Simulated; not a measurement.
Consider ZnSe in the zinc blende structure (space group F-43m, No. 216; a = 5.733 Å). Axes: x, y, z lie along the cube axes.

Level of theory: PBE (PAW; 420 eV plane waves; no SOC).

One thing is altered: the cell is stretched by 0.50 % along z with no lateral relaxation, atoms relaxed at fixed cell.

Task: Predict the stress tensor and what it implies for the stiffness.

Result: Stress of the strained cell less that of the base (GPa, compression positive):
```
  -0.22    0.00    0.00
   0.00   -0.22    0.00
   0.00    0.00   -0.40
```

Then −Δσ_ii/ε with ε = 0.0050 gives relaxed-ion elastic constants: C33 ≈ 79 GPa.

No phonon test of stability was made.
